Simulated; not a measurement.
**Cu: response to strain**

The reference is Cu in the fcc (Cu type) structure (space group Fm-3m, No. 225; a = 3.6299 Å; relaxed with 0.1 eV smearing). Axes: x, y, z lie along the cube axes.

Strains are applied to the cell and any free atomic positions relax; under biaxial strain the out-of-plane vector relaxes too.

All numbers come from PBE, no spin-orbit coupling.

Candidates:
(a) biaxial strain −1.25 %, plane normal [111], relaxed out of plane
(b) biaxial strain −2.50 %, plane normal [111], relaxed out of plane
(c) biaxial strain −0.42 %, plane normal [111], relaxed out of plane
(d) biaxial strain −1.67 %, plane normal [111], relaxed out of plane
(e) biaxial strain +0.83 %, plane normal [111], relaxed out of plane

Question: Order them by out-of-plane strain, highest first.

Answer: (b) biaxial strain −2.50 %, plane normal [111], relaxed out of plane (+1.80 %), (d) biaxial strain −1.67 %, plane normal [111], relaxed out of plane (+1.21 %), (a) biaxial strain −1.25 %, plane normal [111], relaxed out of plane (+0.90 %), (c) biaxial strain −0.42 %, plane normal [111], relaxed out of plane (+0.31 %), (e) biaxial strain +0.83 %, plane normal [111], relaxed out of plane (-0.61 %)

No phonon test of stability was made. The final runs are not spin-polarised.
